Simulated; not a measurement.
R-3m Co7W6 (μ phase), pressure series

Take Co7W6 (space group R-3m, No. 166; a = 4.750 Å, c = 25.578 Å (hexagonal axes); ferromagnetic; the known μ phase of the Co–W system) as the base.

Cell and atoms are relaxed at each pressure.

The values are results of DFT with PBE, PAW potentials and a 420 eV plane-wave cutoff, no spin-orbit coupling, not measurements.

Notes on the quantities. enthalpy: H = E + PV relative to the base's energy.

| variant | largest site moment | enthalpy | volume per atom |
|---|---|---|---|
| base | 1.05 μB | – | 12.81 Å³ |
| pressure 0.3 GPa | 1.05 μB | +0.02 eV/atom | 12.80 Å³ |
| pressure 0.7 GPa | 1.04 μB | +0.06 eV/atom | … |
| pressure 1.5 GPa | 1.03 μB | +0.12 eV/atom | … |
| pressure 3 GPa | 1.01 μB | +0.24 eV/atom | 12.68 Å³ |
| pressure 5 GPa | 0.98 μB | +0.40 eV/atom | … |

Some entries are withheld; estimate them.


- pressure 0.7 GPa, volume per atom: 12.78 Å³
- pressure 1.5 GPa, volume per atom: 12.75 Å³
- pressure 5 GPa, volume per atom: 12.60 Å³

Other magnetic orders, which the real material may have, were not ruled out. Load acts through the strain it causes; cell and atoms are relaxed under it. Whether these cells are dynamically stable was not tested. No other phases were tried under pressure. Seeded moments were not kept for the base.
